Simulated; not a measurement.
Input:

```
CELL_PARAMETERS angstrom
      3.73265     0.00000     0.00000
      0.00000     4.88961     0.00000
      0.00000     0.00000     6.92422
ATOMIC_POSITIONS crystal
  Co 0.25000 0.46650 0.77977
  Co 0.25000 0.96650 0.72023
  Co 0.75000 0.53350 0.22023
  Co 0.75000 0.03350 0.27977
  Co 0.25000 0.82774 0.06388
  Co 0.25000 0.32774 0.43612
  Co 0.75000 0.17226 0.93612
  Co 0.75000 0.67226 0.56388
  Si 0.25000 0.29674 0.10307
  Si 0.25000 0.79674 0.39693
  Si 0.75000 0.70326 0.89693
  Si 0.75000 0.20326 0.60307
```

Spin-polarised, with starting moments of sign Co+ Co+ Co+ Co+ Co+ Co+ Co+ Co+ Si0 Si0 Si0 Si0.

Method: plane-wave PAW DFT at the r2SCAN level (unnamed code 500 eV), no SOC. Settings: 10×8×6 k-points, 0.05 eV Fermi–Dirac smearing.

Q: What is the computed largest site moment?

A: 1.09 μB.

Q: Predict the pressure (mean of the normal stresses, compression positive).

A: -1.9 GPa.

Other magnetic orders, which the real material may have, were not ruled out. The cells carry an imposed strain or load. Whether these cells are dynamically stable was not tested. The cell was made from Co₂Si (space group Pnma, No. 62; ferromagnetic) by this change: biaxial strain +0.77 %, plane normal [001], relaxed out of plane.
